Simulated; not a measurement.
The reference is SnSe₂ in the CdI2 type structure (space group P-3m1, No. 164; a = 3.8402 Å, c = 6.0066 Å; layered, stacked along the Cartesian z axis). Axes: x lies along a and z along c of the hexagonal cell.

Calculations: PBE-D3(BJ), no spin-orbit coupling.

For the base:

```
Property    Value
--------  -------
Band gap  0.36 eV
```

The change: the cell is compressed by 2.50 % along x with no lateral relaxation, atoms relaxed at fixed cell.

Question: What does the calculation give for the band gap and energy relative to the base after the change?

Answer: The band gap drops by 0.02 eV (0.36 eV → 0.34 eV); the energy rises by 5.4 meV/atom.

The cells carry an imposed strain or load. Stability against distortions was not tested.
